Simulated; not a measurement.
**Worked sum: reaction energy**

Subject: the reaction energy. Reaction: 12 BP (zinc blende) → 10 P (black phosphorus) + 2 B6P (R-3m). A negative value means that the right-hand side lies lower.

B6P (R-3m), 14 atoms in the cell; this is a cell whose start was taken from, or built on, an entry of a structure database, and that this text hasn't matched to a measured one. Conventional cell: a = b = 5.954 Å, c = 11.750 Å, α = β = 90.00°, γ = 120.00°.

BP (zinc blende, F-43m), 2 atoms in the cell. Conventional cell: a = 4.507 Å, b = 4.507 Å, c = 4.507 Å, α = 90.00°, β = 90.00°, γ = 90.00°.

The program with PAW potentials; structures come from PBE+D3(BJ) relaxations, nuclei static, no net charge. The program runs with its PAW set soft_1. Other levels take these structures. The lattices are those relaxed with PBE+D3(BJ), so at other levels the solids can be strained, which adds to the spread. Space groups of crystals are read within 0.01 Å.

Total energies of the cells in eV, at zero smearing width. They compare only within one column; the weights balance every element.

```tsv
cell	atoms	weight	PBE+D3(BJ)	LDA
P (black phosphorus)	4	+5/2	-3024.15721	-2903.82963
B6P (R-3m)	14	+1	-3389.76456	-3253.34234
BP (zinc blende)	2	−12	-913.09973	-876.63592
```

PBE+D3(BJ): 5/2 × (-3024.15721) + (-3389.76456) − 12 × (-913.09973) = 7.039 eV.

LDA: 5/2 × (-2903.82963) + (-3253.34234) − 12 × (-876.63592) = 6.715 eV.

What follows from the PBE+D3(BJ) value: Per mole of the reaction as written, 7.039 eV × 96.485 = 679.2 kJ.
